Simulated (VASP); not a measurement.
PbSe: energy against strain

PbSe (rock salt, Fm-3m, 27.584 Å³/atom and stress up to 0.08 GPa in the relaxed cell, cube axes along x, y and z) under an equal strain ε along x and y, with z held. LDA in VASP (plane waves, PAW), 480 eV, 10×10×10 Γ-centred mesh, Gaussian smearing 0.05 eV; ions are relaxed, or left where forces stay under 0.02 eV/Å, within the symmetry of each cell.

Here s stands for strain and y for E less E0.

```csv
strain (%),E less E0 (meV/atom)
-3.00,?
-1.50,7.18
-1.00,3.28
-0.50,0.92
0.00,0.00
0.50,0.46
1.00,2.24
1.50,5.28
```

Problem. Using a parabola, estimate the missing y at s = -3.00 from the other rows, showing the fit.

Solution. Least squares gives y = -0.004 - 0.5886·s + 2.7695·s². Residuals (row less fit): 0.070, -0.074, -0.063, 0.004, 0.066, 0.063, -0.064; standard error 0.082 (degrees of freedom: 4). Twice the quadratic coefficient over the volume, 2 × 2.7695 meV × 10⁴ × 0.1602 / 27.584 Å³, is the elastic constants 2(C11 + C12) = 322 ± 4 GPa (± standard error of the fit, which holds the terms cut off). At the withheld row, y = -0.004 - 0.5886 × (-3.0) + 2.7695 × (-3.0)² = 26.687 meV/atom. The calculation gives 29.22 meV/atom, 2.533 meV/atom above the prediction (8.7 % of the range of y in the table). The row lies outside the fitted rows, so this is an extrapolation. From the scatter of the fitted rows alone, a prediction at this place has a standard error of 0.313 meV/atom, so the miss is 8.1 times that.

A polynomial of degree 3 through the 12 other runs of the series gives 29.01 there, so most of the miss is curvature that the fit leaves out. This level leaves no gap over 0.05 eV at strain -1.00, -0.50, 0.00 %. Spin-orbit coupling is left out, which can shift these values for the heavy elements here. Rows are the converged runs of the series near zero and its far end; series whose fitted rows scatter by over a few per cent of the range, as at a crossing or softening among them, aren't shown in this form, nor equations of state whose B0' disagrees with the runs' pressures. Most that stay on the fit to the last digits aren't either.
